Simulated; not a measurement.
Cell and atoms of partly ordered Zr19O36 on rock-salt TiN (001): The frame is taken from a snapshot of dynamics held at 1440 K (mean kinetic temperature of the stretch 1411 K), run with the CHGNet potential and a short-range wall. O and N atoms were pushed apart under 1.9 Å during the dynamics, to hinder bonds among them. The film was packed at a set density and make-up, and crystal atoms are held in the hot stages. The stretch lasted under a few ps.

```yaml
crystal:
  lattice:
    - [8.49380, 0.00000, 0.00000]
    - [0.00000, 8.49380, 0.00000]
    - [0.00000, 0.00000, 19.58601]
  atoms:
    - { symbol: N, position: [0.26341, 0.26684, 0.01562] }
    - { symbol: N, position: [0.01156, 0.02864, 0.00424] }
    - { symbol: N, position: [0.25703, 0.76499, 0.01852] }
    - { symbol: N, position: [0.99457, 0.50127, 0.01530] }
    - { symbol: N, position: [0.75101, 0.24598, 0.01408] }
    - { symbol: N, position: [0.51050, 0.00933, 0.01556] }
    - { symbol: N, position: [0.76618, 0.75211, 0.98786] }
    - { symbol: N, position: [0.52204, 0.52768, 0.00469] }
    - { symbol: N, position: [0.22729, 0.99906, 0.12792] }
    - { symbol: N, position: [0.99675, 0.25716, 0.13115] }
    - { symbol: N, position: [0.21644, 0.53898, 0.11993] }
    - { symbol: N, position: [0.99867, 0.76664, 0.12413] }
    - { symbol: N, position: [0.75569, 0.98774, 0.11426] }
    - { symbol: N, position: [0.47544, 0.26632, 0.13201] }
    - { symbol: N, position: [0.73531, 0.50841, 0.12173] }
    - { symbol: N, position: [0.48952, 0.76090, 0.11362] }
    - { symbol: N, position: [0.23419, 0.25365, 0.22915] }
    - { symbol: N, position: [0.97858, 0.99863, 0.21733] }
    - { symbol: N, position: [0.22812, 0.79633, 0.23858] }
    - { symbol: N, position: [0.99556, 0.50774, 0.24624] }
    - { symbol: N, position: [0.73511, 0.26238, 0.24140] }
    - { symbol: N, position: [0.49956, 0.01797, 0.22863] }
    - { symbol: N, position: [0.75002, 0.75429, 0.24525] }
    - { symbol: N, position: [0.45651, 0.52805, 0.22758] }
    - { symbol: N, position: [0.23821, 0.00486, 0.35138] }
    - { symbol: N, position: [0.98734, 0.26808, 0.35383] }
    - { symbol: N, position: [0.24435, 0.52326, 0.33173] }
    - { symbol: N, position: [0.99649, 0.77359, 0.37369] }
    - { symbol: N, position: [0.71787, 0.03179, 0.34247] }
    - { symbol: N, position: [0.47317, 0.25203, 0.34159] }
    - { symbol: N, position: [0.74292, 0.51382, 0.35865] }
    - { symbol: N, position: [0.49911, 0.75226, 0.33340] }
    - { symbol: Ti, position: [0.98186, 0.26502, 0.02601] }
    - { symbol: Ti, position: [0.24853, 0.99891, 0.01902] }
    - { symbol: Ti, position: [0.00594, 0.73139, 0.00850] }
    - { symbol: Ti, position: [0.26256, 0.49286, 0.01425] }
    - { symbol: Ti, position: [0.51389, 0.24920, 0.01710] }
    - { symbol: Ti, position: [0.76212, 0.98018, 0.00897] }
    - { symbol: Ti, position: [0.51470, 0.75865, 0.99282] }
    - { symbol: Ti, position: [0.76580, 0.46163, 0.99168] }
    - { symbol: Ti, position: [0.98224, 0.98600, 0.11459] }
    - { symbol: Ti, position: [0.21401, 0.23622, 0.11836] }
    - { symbol: Ti, position: [0.98304, 0.52123, 0.12420] }
    - { symbol: Ti, position: [0.25217, 0.75952, 0.11400] }
    - { symbol: Ti, position: [0.50547, 0.01682, 0.11866] }
    - { symbol: Ti, position: [0.75054, 0.25963, 0.12581] }
    - { symbol: Ti, position: [0.48845, 0.51978, 0.10692] }
    - { symbol: Ti, position: [0.74963, 0.71872, 0.10147] }
    - { symbol: Ti, position: [0.97201, 0.23945, 0.23590] }
    - { symbol: Ti, position: [0.22394, 0.02124, 0.23401] }
    - { symbol: Ti, position: [0.99504, 0.75583, 0.22679] }
    - { symbol: Ti, position: [0.22220, 0.52617, 0.22918] }
    - { symbol: Ti, position: [0.49292, 0.25828, 0.24426] }
    - { symbol: Ti, position: [0.73169, 0.99378, 0.22601] }
    - { symbol: Ti, position: [0.49245, 0.73885, 0.22850] }
    - { symbol: Ti, position: [0.74649, 0.51414, 0.25064] }
    - { symbol: Ti, position: [0.99696, 0.01313, 0.35642] }
    - { symbol: Ti, position: [0.22993, 0.26981, 0.34148] }
    - { symbol: Ti, position: [0.00366, 0.50153, 0.34752] }
    - { symbol: Ti, position: [0.23955, 0.77695, 0.34030] }
    - { symbol: Ti, position: [0.48491, 0.00469, 0.33898] }
    - { symbol: Ti, position: [0.74126, 0.28722, 0.34625] }
    - { symbol: Ti, position: [0.51469, 0.50025, 0.34433] }
    - { symbol: Ti, position: [0.74596, 0.78539, 0.34308] }
    - { symbol: Zr, position: [0.72991, 0.70661, 0.88311] }
    - { symbol: Zr, position: [0.39705, 0.29128, 0.51097] }
    - { symbol: Zr, position: [0.72630, 0.30384, 0.64373] }
    - { symbol: Zr, position: [0.01505, 0.77517, 0.47489] }
    - { symbol: Zr, position: [0.02528, 0.50403, 0.61254] }
    - { symbol: Zr, position: [0.69315, 0.55821, 0.48132] }
    - { symbol: Zr, position: [0.94841, 0.96206, 0.83633] }
    - { symbol: Zr, position: [0.02772, 0.26303, 0.75929] }
    - { symbol: Zr, position: [0.38393, 0.13591, 0.69694] }
    - { symbol: Zr, position: [0.14856, 0.85731, 0.70405] }
    - { symbol: Zr, position: [0.43253, 0.57421, 0.63252] }
    - { symbol: Zr, position: [0.24601, 0.72332, 0.89367] }
    - { symbol: Zr, position: [0.50778, 0.02988, 0.88460] }
    - { symbol: Zr, position: [0.69575, 0.86371, 0.69617] }
    - { symbol: Zr, position: [0.95848, 0.25983, 0.47020] }
    - { symbol: Zr, position: [0.54813, 0.36918, 0.80005] }
    - { symbol: Zr, position: [0.67588, 0.00846, 0.44919] }
    - { symbol: Zr, position: [0.23149, 0.25096, 0.90252] }
    - { symbol: Zr, position: [0.36843, 0.90767, 0.54465] }
    - { symbol: O, position: [0.72629, 0.25909, 0.44776] }
    - { symbol: O, position: [0.48091, 0.28418, 0.89123] }
    - { symbol: O, position: [0.02332, 0.16716, 0.85504] }
    - { symbol: O, position: [0.16528, 0.85450, 0.81175] }
    - { symbol: O, position: [0.43243, 0.88308, 0.66444] }
    - { symbol: O, position: [0.27237, 0.78722, 0.45945] }
    - { symbol: O, position: [0.89255, 0.30272, 0.57663] }
    - { symbol: O, position: [0.51812, 0.71033, 0.55770] }
    - { symbol: O, position: [0.26099, 0.33294, 0.78191] }
    - { symbol: O, position: [0.74943, 0.02147, 0.89392] }
    - { symbol: O, position: [0.48506, 0.50094, 0.45141] }
    - { symbol: O, position: [0.19652, 0.61429, 0.67246] }
    - { symbol: O, position: [0.93283, 0.41148, 0.69371] }
    - { symbol: O, position: [0.15969, 0.91131, 0.57550] }
    - { symbol: O, position: [0.19683, 0.49427, 0.89602] }
    - { symbol: O, position: [0.10947, 0.12958, 0.68422] }
    - { symbol: O, position: [0.73519, 0.82351, 0.79135] }
    - { symbol: O, position: [0.28491, 0.00378, 0.91971] }
    - { symbol: O, position: [0.43343, 0.03523, 0.46657] }
    - { symbol: O, position: [0.97262, 0.76437, 0.90290] }
    - { symbol: O, position: [0.74458, 0.76213, 0.45605] }
    - { symbol: O, position: [0.48760, 0.11426, 0.79240] }
    - { symbol: O, position: [0.70403, 0.48562, 0.88447] }
    - { symbol: O, position: [0.89020, 0.64744, 0.56406] }
    - { symbol: O, position: [0.92462, 0.89253, 0.71377] }
    - { symbol: O, position: [0.48673, 0.76515, 0.86304] }
    - { symbol: O, position: [0.48814, 0.38490, 0.69259] }
    - { symbol: O, position: [0.00517, 0.49811, 0.44898] }
    - { symbol: O, position: [0.64099, 0.07641, 0.66054] }
    - { symbol: O, position: [0.94612, 0.01963, 0.47349] }
    - { symbol: O, position: [0.40064, 0.14228, 0.59308] }
    - { symbol: O, position: [0.63665, 0.62541, 0.67534] }
    - { symbol: O, position: [0.62614, 0.41552, 0.56139] }
    - { symbol: O, position: [0.22554, 0.27035, 0.44023] }
    - { symbol: O, position: [0.74112, 0.29692, 0.77288] }
    - { symbol: O, position: [0.26446, 0.43976, 0.57097] }
```

Method: PBE, scalar-relativistic without spin-orbit coupling (plane waves to 420 eV, PAW). Sampling: a 2×2×1 Γ-centred mesh; Fermi-Dirac width 0.1 eV; no spin polarisation.

Q: What static pressure (without the ions' kinetic part) does the frame have on this sampling and cutoff?

A: 2.38 GPa

Q: What forces act on the atoms?

A: 
```csv
atom,Fx,Fy,Fz
N1,-0.97,-1.97,-1.12
N2,-0.58,-1.32,0.86
N3,-0.29,-1.51,-4.12
N4,0.23,-0.62,-0.37
N5,-0.23,-0.73,0.23
N6,-0.10,-0.54,-1.78
N7,-1.40,-0.96,2.21
N8,-1.25,-2.10,0.30
N9,1.36,1.04,-1.22
N10,-2.40,0.15,-1.07
N11,2.17,-3.20,-0.02
N12,-0.85,-2.81,-1.23
N13,-2.25,0.51,0.67
N14,1.24,-0.46,-2.12
N15,0.27,-2.19,0.13
N16,1.42,-0.47,0.43
N17,-0.30,1.32,0.98
N18,0.53,0.96,2.80
N19,1.17,-4.18,-0.67
N20,-1.88,0.10,-2.13
N21,-0.03,-0.35,-1.34
N22,-1.24,-0.63,0.71
N23,-0.60,0.00,-2.16
N24,2.82,-2.43,0.52
N25,-0.48,1.26,-1.78
N26,-0.58,-1.08,-0.62
N27,-0.39,-0.79,0.86
N28,0.00,-0.32,-2.83
N29,2.27,-1.33,0.30
N30,0.74,0.94,0.55
N31,0.62,1.50,0.06
N32,-0.63,0.83,0.45
Ti33,1.71,-1.40,-0.25
Ti34,-0.49,2.04,0.20
Ti35,-0.84,1.47,-0.11
Ti36,-1.47,2.23,0.09
Ti37,-0.50,1.25,0.54
Ti38,0.17,2.93,-0.42
Ti39,-1.35,0.03,2.51
Ti40,-1.99,3.20,0.10
Ti41,0.74,1.48,0.15
Ti42,3.91,1.65,1.65
Ti43,0.11,-1.20,0.52
Ti44,-0.18,1.35,1.91
Ti45,0.16,-0.21,0.75
Ti46,-1.24,0.71,0.22
Ti47,0.41,-1.27,2.02
Ti48,-0.84,4.34,0.31
Ti49,0.99,0.98,0.32
Ti50,0.36,-0.26,-0.31
Ti51,-1.10,1.28,0.11
Ti52,0.83,-0.92,0.68
Ti53,0.05,0.81,-3.35
Ti54,1.12,0.66,1.28
Ti55,0.32,2.77,0.86
Ti56,0.21,-0.15,-1.73
Ti57,-0.53,0.77,-0.84
Ti58,0.71,-0.64,0.18
Ti59,-0.34,1.22,0.65
Ti60,1.01,-1.35,2.05
Ti61,-1.93,0.04,-0.80
Ti62,-0.17,-2.97,-1.01
Ti63,-3.65,1.94,0.27
Ti64,-0.89,-1.85,0.95
Zr65,-0.26,0.97,-0.26
Zr66,-0.40,1.58,-1.45
Zr67,-2.00,0.13,2.21
Zr68,2.99,-0.06,1.98
Zr69,3.16,0.22,-1.32
Zr70,-0.68,-2.73,0.95
Zr71,-1.92,-2.79,-0.11
Zr72,2.00,0.89,-0.50
Zr73,-0.64,-0.33,-1.09
Zr74,1.52,0.18,-2.12
Zr75,-0.52,1.50,-0.64
Zr76,-0.80,0.58,0.79
Zr77,1.92,-0.86,0.90
Zr78,-1.81,-2.80,-0.91
Zr79,2.67,0.97,-0.66
Zr80,-0.58,0.77,0.80
Zr81,1.02,0.13,0.31
Zr82,-0.40,1.66,-0.23
Zr83,-0.33,-2.47,1.11
O84,-0.33,-0.07,1.29
O85,-1.00,-1.27,2.42
O86,0.83,1.94,1.31
O87,0.35,-0.06,-2.18
O88,-1.88,-0.26,1.42
O89,-2.73,-0.63,-0.16
O90,2.17,-0.50,-1.94
O91,-0.13,0.49,-0.90
O92,-0.83,-1.42,0.18
O93,-0.08,-0.82,0.83
O94,-0.51,-1.15,-1.02
O95,-0.08,1.62,0.54
O96,-1.35,1.03,-0.30
O97,-1.99,-1.10,1.24
O98,1.02,0.18,0.79
O99,1.74,-0.64,1.02
O100,-0.11,0.27,1.39
O101,-0.73,0.01,-1.71
O102,2.74,2.21,-1.42
O103,1.73,-0.06,-0.99
O104,0.48,4.53,-1.07
O105,-0.01,-0.29,-2.37
O106,0.47,-1.03,-0.12
O107,0.38,0.59,-0.60
O108,1.15,0.20,-0.48
O109,-0.68,0.01,2.10
O110,0.12,-2.65,0.47
O111,-1.29,0.99,2.09
O112,1.62,2.58,-0.16
O113,-0.30,-0.73,-0.98
O114,-0.34,0.75,-1.13
O115,1.52,1.34,1.29
O116,-2.03,-1.29,1.86
O117,-0.27,-0.21,2.13
O118,2.08,-1.01,-1.30
O119,-0.38,-0.57,-0.26
```
(forces in eV/Å)
